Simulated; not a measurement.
Ru on the (111) surface of silicon (2x2 Si adatom at T4; a constructed slab, bottom: 4 H on 4 bottom sites), one in a cell of 52 Å², energies for each. Energies are against an atom of hcp Ru, without zero-point or thermal terms; each row is named by its start (#2, #3: further inequivalent places of a kind).

Level of theory: PBE (plane waves to 420 eV, PAW).

Set-up: 38 atoms, 12.9 Å thick at the start with caps and adatoms under the adsorbate (thin: gaps and levels are the slab's own); mesh 3x3x1; 0.01 eV smearing; dipole correction on; 20 atoms held, the rest relaxed; each run with such symmetry as its start has; spin-polarised, no spin-orbit, no U, no dispersion correction.

A negative adsorption energy means that the adsorbate is more stable on the surface than in its reference. Heights count from the host atoms within 0.3 Å of the top one. Moments of ungapped slabs depend on the mesh.

```csv
starting site,E_ads (eV),height (Å),nearest host atom (Å),bonded to,change of the vacuum step (eV),lateral drift (Å),moment (μB)
top Si,…,2.24,Si 2.24,Si,-1.17,0.0,4.0
top Si #2,4.26,1.06,Si 2.28,Si,-0.84,0.0,2.0
over Si at depth 1.3 Å (the adsorbate broke or entered a bond of the host),2.60,0.80,Si 2.22,2 Si,-0.73,0.4,1.6
bridge Si-Si (span 4.5 Å) (the adsorbate ended below the top plane of the host),0.75,-0.98,Si 2.32,7 Si,0.02,0.3,0.0
```

Problem. Fill in the missing entries.

Solution. 
- top Si, E_ads (eV): 4.45
